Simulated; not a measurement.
```xyz
101
Lattice="6.9254 0.0002 0.0208 0.0000 6.9250 -0.0714 -0.5023 -0.2797 26.5627" Properties=species:S:1:pos:R:3 pbc="T T T"
C      4.7053     2.5215     1.6041
C      1.9358     3.8972     1.5026
C      3.2393    -0.2172     1.6995
C      0.5045     1.0908     1.6388
C      6.1077     5.2608     1.7082
C      4.6717     2.5464     6.0200
C      1.9049     3.9394     6.0065
C      3.2800    -0.2100     6.0517
C      0.5079     1.1650     6.0382
C      6.0433     5.3232     5.9801
C      3.9775     4.6041     3.7889
C      1.2141     5.9862     3.8263
C      2.5874     1.8582     3.8277
C     -0.1430     3.2025     3.8173
C      5.3508     0.4660     3.8428
C      4.6658     2.6493    10.3285
C      1.8963     3.9414    10.3837
C      3.2242    -0.2108    10.3310
C      0.4962     1.2333    10.4312
C      6.0338     5.3664    10.5715
C      3.9835     4.6527     8.1565
C      1.1649     6.0185     8.1764
C      2.5688     1.8769     8.2143
C     -0.1803     3.2986     8.1871
C      5.3641     0.4940     8.2634
Si     5.4028     3.8665     2.7495
Si     2.5793     5.3150     2.7128
Si     3.9714     1.1888     2.7270
Si     1.2217     2.5059     2.6826
Si    -0.1568    -0.2470     2.7967
Si     5.9349     1.5015     0.4243
Si     3.6439     3.7047     0.5671
Si     4.6692     5.9349     0.6103
Si     1.8707     0.4060     0.6248
Si     0.4939     4.6112     0.5951
Si     5.3614     3.9511     7.0850
Si     2.5781     5.3397     7.0853
Si     3.9705     1.1747     7.1405
Si     1.2033     2.5754     7.1068
Si    -0.1940    -0.2174     7.1306
Si     6.0621     1.8389     4.9412
Si     3.2819     3.2391     4.9159
Si     4.6601     6.0111     4.8791
Si     1.9026     0.4760     4.9498
Si     0.5204     4.6104     4.9057
Si     5.2850     3.9121    11.5175
Si     2.5754     5.3650    11.2849
Si     3.9502     1.2063    11.3787
Si     1.5556     2.4118    11.6247
Si    -0.6856     0.1888    11.4901
Si     6.0760     1.9326     9.3076
Si     3.2713     3.2898     9.2534
Si     4.6523     6.0222     9.2675
Si     1.8224     0.5072     9.3094
Si     0.4931     4.6607     9.3331
Si     1.3590     3.6237    15.6238
Si     4.5523     0.3635    15.7022
Si     6.3836     1.9531    13.8461
Si     3.1331     5.2301    13.7317
O      3.9107     4.6634    12.2984
O      0.6551     2.4233    14.8215
O      5.1875     1.6474    14.9543
O      5.8789     3.2206    12.9001
O      4.1500     6.2095    14.4720
O      2.6555     4.1075    14.7596
O      1.9418     5.8328    12.7750
O     -0.2748     0.5036    13.0911
Si     4.9788     3.2387    19.0472
Si     1.2168    -0.2292    19.5290
Si     2.6137     1.7782    17.6460
Si     6.3855     5.3004    17.2804
O      0.4054     4.9001    15.9829
O      3.7366     2.2845    18.6776
O      1.5204     0.9537    18.4831
O      1.8922     3.0943    17.0523
O      0.2603     5.6589    18.6413
O      5.4928     3.9882    17.6927
O      5.5003     6.5660    16.7549
O      3.1949     0.8310    16.4615
Si     1.3588     3.3482    22.6517
Si     4.7300    -0.1415    23.1863
Si     6.3811     1.5903    21.1764
Si     3.3363     4.9641    20.9827
O      4.5962     4.3486    20.1733
O     -0.0615     2.8641    22.0493
O      5.1746     0.9173    22.0314
O      6.0359     2.1996    19.7122
O      3.8678     5.6343    22.3613
O      2.3168     3.7761    21.4192
O      2.5847     5.9831    19.9639
O      0.5286     0.3908    20.8755
Si     2.7249     1.6626    24.7752
Si     6.9401     5.0897    24.7357
O      1.1546     4.6164    23.6698
O      3.1915     3.0308    25.5059
O      1.7374     0.9714    25.8508
O      1.9478     2.0542    23.4109
O      0.6911     5.7050    26.1980
O      6.3617     3.8392    25.6440
O      5.9732     6.0878    23.9330
O      3.8453     0.6019    24.3044
```

The first 55 atoms are the substrate (SiC-3C), the rest the film (SiO2-cr).

The numbers are results of PBE (plane waves to 420 eV, PAW), not measurements. Scalar-relativistic, without spin–orbit coupling; PBE gaps are too small against experiment. Its k-point mesh 4×4×1, Fermi–Dirac width 0.05 eV.

Question: Describe the structure and the bonding at the interfaces, and say whether the stack keeps a magnetic moment.

Answer: A periodic stack without vacuum, alpha cristobalite (1 1 0) on 3C silicon carbide (0 0 1) (film strained to the substrate, started from cuts of the bulks and a machine-learned relaxation): substrate slab C25Si30, film Si14O32, surface cells [[-3, -1], [-1, -2]] and [[0, 1], [-1, 0]], film strained by -3.7 and -2.4 %, outermost planes Si/Si and O/O as cut, which need not be the usual terminations and can put a slab off its formula.
The interface area comes out as 48.0 Å². The period is 26.56 Å and the gaps between the outermost planes at the two interfaces is 0.69 and 0.73 Å. The O–Si contacts across the interfaces within 1.22 times the sum of covalent radii is 10, mean 1.72 Å and the Si–Si contacts across the interfaces within 1.22 times the sum of covalent radii is 2, mean 2.54 Å. The spin-polarised check at this geometry comes out as falls back to no moment.
